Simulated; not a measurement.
**What uniaxial strain ε_xx = +3.00 % does to Be**

The parent structure is Be in the hcp (Mg type) structure (space group P6_3/mmc, No. 194; a = 2.263 Å, c = 3.566 Å; relaxed with 0.1 eV smearing). Axes: x lies along a and z along c of the hexagonal cell.

Perturbation: the cell is stretched by 3.00 % along x with no lateral relaxation, atoms relaxed at fixed cell.

The values are results of Kohn–Sham DFT with the PBE functional, run with PAW and 420 eV plane waves, without spin-orbit coupling, not measurements. Γ-centred 29×29×16 mesh, Fermi–Dirac width 0.1 eV.

```csv
quantity,base,changed,shift
volume per atom,7.91 Å³,8.14 Å³,+0.237 Å³
space group,P6_3/mmc (No. 194),Cmcm (No. 63),–
shortest interatomic distance,221.1 pm,222.2 pm,+1.1 pm
energy relative to the base (free energy F),0 meV/atom,+6.3 meV/atom,+6.3 meV/atom
"pressure (mean of the normal stresses, compression positive)",0.0 GPa,-3.3 GPa,-3.25 GPa
band gap,zero,zero,–
"stress (xx, yy, zz, yz, xz, xy; compression positive)",–,"(-8.0, -1.1, -0.6, 0.0, 0.0, 0.0) GPa",–
```

Stability against distortions was not tested.
